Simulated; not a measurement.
Start of a relaxation of a one-dimensional CS2 body, 3 atoms a period:

```yaml
crystal:
  lattice:
    - [14.00000, 0.00000, 0.00000]
    - [0.00000, 12.00000, 0.00000]
    - [0.00000, 0.00000, 2.80794]
  atoms:
    - { symbol: C, position: [0.52689, 0.47933, 0.83433] }
    - { symbol: S, position: [0.40780, 0.47582, 0.83433] }
    - { symbol: S, position: [0.59220, 0.52418, 0.33433] }
```

Computed with PBE (plane waves to 420 eV, PAW). Mesh 1×1×108. No spin polarisation. Periodic along z alone, with about 11 Å of vacuum beside it. A hypothetical model. Fermi–Dirac width 0.02 eV. Atoms and the period are free.

Task: What does it relax into, and how much energy is released?

Result: The free energy falls by 0.257 eV a period.

```yaml
crystal:
  lattice:
    - [14.00000, 0.00000, 0.00000]
    - [0.00000, 12.00000, 0.00000]
    - [0.00000, 0.00000, 2.79687]
  atoms:
    - { symbol: C, position: [0.52363, 0.49666, 0.83433] }
    - { symbol: S, position: [0.40658, 0.46828, 0.83433] }
    - { symbol: S, position: [0.59669, 0.51439, 0.33433] }
```
